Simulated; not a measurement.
Base system: an 8-atom supercell of Nb in the bcc (W type) structure (space group Im-3m, No. 229; a = 3.310 Å) at its relaxed geometry.

Method: PBE (plane waves to 420 eV, PAW, no SOC), earlier PAW set.

One neutral defect a cell, atoms relaxed at fixed cell.

One change was made to it. Results:

| quantity | base | after |
|---|---|---|
| pressure | 0.4 GPa | 16.5 GPa |
| largest displacement of a host atom from its site in the perfect cell | – | 0.23 Å |

Q: Which of these changes matches the shifts?
(A) Cu on a Nb site
(B) Nb interstitial (started 1.74 Å from the nearest host atom), symmetric start
(C) Li interstitial (started 1.65 Å from the nearest host atom)

A: C, Li interstitial (started 1.65 Å from the nearest host atom). For comparison, the pressure in the other runs: Nb interstitial (started 1.74 Å from the nearest host atom), symmetric start gives 43.5 GPa; Cu on a Nb site gives -6.1 GPa.

The cell is small, so the values are those of an ordered compound at a high defect concentration; dilute-limit values will differ. Defects with a symmetric start kept the site's symmetry and may sit on a saddle; the others started slightly shaken. All final runs are without spin polarisation. An odd electron count without spin: LiNb8.

The program is an electronic-structure code.
